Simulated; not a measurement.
Start of a relaxation of ZrSe2 on InS (ZrSe2 octahedral (1T); with S of the lower layer towards Se of the upper; InS a predicted or substrate-bound sheet, here free; layers strained to one cell):

```xyz
7
Lattice="3.8734 0.0000 0.0000 -1.9367 3.3545 0.0000 0.0000 0.0000 29.4600" Properties=species:S:1:pos:R:3 pbc="T T T"
S      1.9367     1.1182     9.0000
In     0.0000     2.2363    10.1900
In     0.0000     2.2363    13.0100
S      1.9367     1.1182    14.2000
Se     0.0000     2.2363    17.3000
Zr     1.9367     1.1182    18.8800
Se     0.0000     0.0000    20.4600
```

Calculation: PBE+D3(BJ) (plane waves to 420 eV, PAW). Scalar-relativistic, without spin–orbit coupling. Its k-point mesh 9×9×1, Fermi–Dirac width 0.01 eV. A dipole correction is on.

Held fixed: the whole cell; free forces relaxed under 0.012 eV/Å.

Question: What does it relax into, and how much energy is released?

Answer: The energy falls by 0.020 eV, and the end has space group P3m1, which the start had and the run cannot lower; the largest move of an atom within the cell is 0.127 Å (Se7).

```xyz
7
Lattice="3.8734 0.0000 0.0000 -1.9367 3.3545 0.0000 0.0000 0.0000 29.4600" Properties=species:S:1:pos:R:3 pbc="T T T"
S      1.9367     1.1182     9.0705
In     0.0000     2.2363    10.2648
In     0.0000     2.2363    13.0626
S      1.9367     1.1182    14.2532
Se     0.0000     2.2363    17.2606
Zr     1.9367     1.1182    18.7948
Se     0.0000     0.0000    20.3335
```
